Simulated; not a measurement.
Results of r²SCAN (PAW) for rutile IrO2.

A relaxed, unreconstructed slab of the (100) face has 18 atoms, two equal faces of 14.188 Å² each and an energy of -78496.9960 eV. A bulk cell of 6 atoms with the same orientation and in-plane k mesh has -26167.0733 eV. Energies are extrapolated to zero smearing.

Run with plane-wave cutoff 500 eV, 10×14×1 k mesh (along the axes of the cell as run), Fermi–Dirac smearing 0.05 eV, scalar-relativistic PAW data made under PBE.

Worked out: γ = (E_slab − N E_bulk per atom)/2A = [-78496.9960 − 18 × (-26167.0733/6)]/(2 × 14.188) = 0.1489 eV/Å². With 16.022 J/m² per eV/Å² this is 2.38 J/m², or 2.11 eV per surface cell and face.

The program is a quantum-chemistry and plane-wave code.
